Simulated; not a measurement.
## (GaSb)7/(AgI)7 zinc blende (110) superlattice on GaSb (AgI held in this type, which need not be the stable form) (the substrate's cell is 0.3 % off cubic on its mesh, so the two in-plane strains differ)

A (110) superlattice of 7 layers of GaSb and 7 of AgI (both in the zinc blende type), in-plane lattice that of GaSb; the cell holds Ga7Sb7Ag7I7 (AgI held in this type, which need not be the stable form); the substrate's cell, relaxed on its own mesh, departs from cubic by 0.3 %.

The numbers are results of PBE (plane waves to 420 eV, PAW), not measurements. Spin–orbit coupling is left out; with elements this heavy it can move edges by tenths of an eV. Its k-point mesh 7×5×1, Fermi–Dirac width 0.01 eV.

- period: 33.05 Å
- in-plane lattice vector: 4.400 Å
- strain of bulk AgI held on this lattice, in plane and along the normal: -6.12 and -6.43 %, then +7.39 %
- PBE gap of the superlattice over the mesh and listed points off it: 0.18 eV

```yaml
crystal:
  lattice:
    - [4.39963, 0.00000, 0.00000]
    - [0.00000, 6.20110, 0.00000]
    - [0.00000, 0.00000, 33.04736]
  atoms:
    - { symbol: Ga, position: [0.00000, 0.99762, 0.00933] }
    - { symbol: Sb, position: [0.50000, 0.23326, 0.00072] }
    - { symbol: Ga, position: [0.50000, 0.46081, 0.06921] }
    - { symbol: Sb, position: [0.00000, 0.71044, 0.06984] }
    - { symbol: Ga, position: [0.00000, 0.96564, 0.13611] }
    - { symbol: Sb, position: [0.50000, 0.21523, 0.13620] }
    - { symbol: Ga, position: [0.50000, 0.46497, 0.20265] }
    - { symbol: Sb, position: [0.00000, 0.71463, 0.20265] }
    - { symbol: Ga, position: [0.00000, 0.96564, 0.26920] }
    - { symbol: Sb, position: [0.50000, 0.21523, 0.26910] }
    - { symbol: Ga, position: [0.50000, 0.46081, 0.33610] }
    - { symbol: Sb, position: [0.00000, 0.71044, 0.33546] }
    - { symbol: Ga, position: [0.00000, 0.99762, 0.39597] }
    - { symbol: Sb, position: [0.50000, 0.23326, 0.40459] }
    - { symbol: Ag, position: [0.50000, 0.48477, 0.47056] }
    - { symbol: I, position: [0.00000, 0.78860, 0.47422] }
    - { symbol: Ag, position: [0.00000, 0.01819, 0.54924] }
    - { symbol: I, position: [0.50000, 0.30676, 0.55105] }
    - { symbol: Ag, position: [0.50000, 0.51608, 0.62726] }
    - { symbol: I, position: [0.00000, 0.80626, 0.62593] }
    - { symbol: Ag, position: [0.00000, 0.01099, 0.70265] }
    - { symbol: I, position: [0.50000, 0.30212, 0.70265] }
    - { symbol: Ag, position: [0.50000, 0.51608, 0.77805] }
    - { symbol: I, position: [0.00000, 0.80626, 0.77938] }
    - { symbol: Ag, position: [0.00000, 0.01819, 0.85607] }
    - { symbol: I, position: [0.50000, 0.30676, 0.85426] }
    - { symbol: Ag, position: [0.50000, 0.48477, 0.93475] }
    - { symbol: I, position: [0.00000, 0.78860, 0.93109] }
```
